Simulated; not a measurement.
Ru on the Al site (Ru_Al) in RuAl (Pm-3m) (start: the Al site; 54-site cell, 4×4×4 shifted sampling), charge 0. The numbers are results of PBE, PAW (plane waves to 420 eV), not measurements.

* **total energy of the defect cell**: -178610.3565 eV
* **total energy of the perfect cell**: -173271.3594 eV
* **μ(Ru) in hcp Ru, atoms added +1**: -5878.6879 eV
* **μ(Al) in fcc Al, atoms added −1**: -537.5045 eV
* **Δμ(Ru), Al-rich**: -0.440 eV
* **Δμ(Al), Al-rich**: -0.837 eV

Q: Work out the formation energy.

A: E_f = E(defect) − E(perfect) − Σ n μ = -5338.997 − (-5340.786) = 1.79 eV.
